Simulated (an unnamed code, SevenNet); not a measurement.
For YSF (P4/nmm, No. 129; start mp-10086), the machine-learned potential SevenNet-0 (trained on PBE and PBE+U data) gives:

```
Item                   Value
-------------------  -------
lattice constant a   3.786 Å
lattice parameter c  6.904 Å
```

What does PBEsol (PAW; the unnamed code) give for the same quantities?


- lattice constant a: 3.736 Å (falls by 1.3 %)
- lattice parameter c: 6.771 Å (shrinks by 1.9 %)

Changes are worked out from the printed values.

Unless a cell is named, each level is at its own relaxed cell (SevenNet-0 16.50, PBEsol 15.75 Å³/atom).

Caveats: the relaxation could not lower the start's symmetry, so the cell can be a saddle point above a distorted one (SevenNet-0, PBEsol). The unnamed code's density-functional and Hartree–Fock values are scalar-relativistic unless marked +SOC, with PAW data made under PBE.

A start named mp-… is a Materials Project structure, which can be a computed phase never made.
